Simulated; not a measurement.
Zinc-blende BN (lowered to R3m by the stress), r2SCAN, rigid bands: Condition of this run: uniaxial stress along [111] of -45 GPa (compression positive) (the target of the relaxation). band gap 4.81 eV, N_c = 2.17e19 cm⁻³ and N_v = 4.83e19 cm⁻³ at 300 K, conductivity masses of 0.386 mₑ (electrons) and 0.686 mₑ (holes). Take k_BT = 0.02585 eV.

Task: Find the intrinsic carrier density and the intrinsic Fermi level.

Result: n_i = √(N_c N_v) exp(−E_g/2k_BT) = 3.24e19 × exp(−93.03) = 1.3e-21 cm⁻³. The level lies (k_BT/2) ln(N_v/N_c) = 10 meV from mid-gap (positive towards the conduction band). Each 0.1 eV added to the gap lowers n_i by a factor of 6.9.

Task: A film of it is 3 nm thick. Estimate the confinement energies in an infinite well.

Result: ħ²π²/(2m t²) = 0.376 eV·nm²/(m/mₑ × t²) gives 108 meV for electrons and 60.9 meV for holes, so the gap would widen to about 4.98 eV. Finite barriers and nonparabolic bands lower this, and with several valleys or bands the heaviest mass along the normal sets the lowest level, not this average.

Task: What thermal injection velocity √(2k_BT/πm) limits a ballistic channel?

Result: 8.66e6 cm/s for electrons and 6.50e6 cm/s for holes, a ratio of √(m_h/m_e) = 1.33, for dilute carriers.

Rigid, parabolic bands with the computed gap; masses take one relaxation time for all states. Spin-orbit coupling is left out. Geometry: cell and atoms relaxed with PBEsol.
